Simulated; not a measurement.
Base system: InSe in the beta-GaS type structure (space group P6_3/mmc, No. 194; a = 3.9529 Å, c = 16.3090 Å; layered, stacked along the Cartesian z axis).

Computed with plane-wave PAW DFT at the PBEsol-D3(BJ) level (unnamed code 420 eV), no spin-orbit coupling, earlier PAW set.

Base values:

c/a ratio: 4.126
Volume per atom: 27.59 Å³

One thing is altered: full substitution In → Cd; the structure is relaxed again.

Problem. Estimate the effect on the c/a ratio and volume per atom.

Solution. The c/a ratio decreases by 0.867, from 4.126 to 3.259; the volume per atom grows by 0.576 Å³ (27.59 Å³ → 28.16 Å³).

Stability against distortions was not tested. As relaxed here, CdSe is a hypothetical phase, not in the database extracts checked. CdSe changed shape or symmetry markedly on relaxing and may have left the parent's structure type.
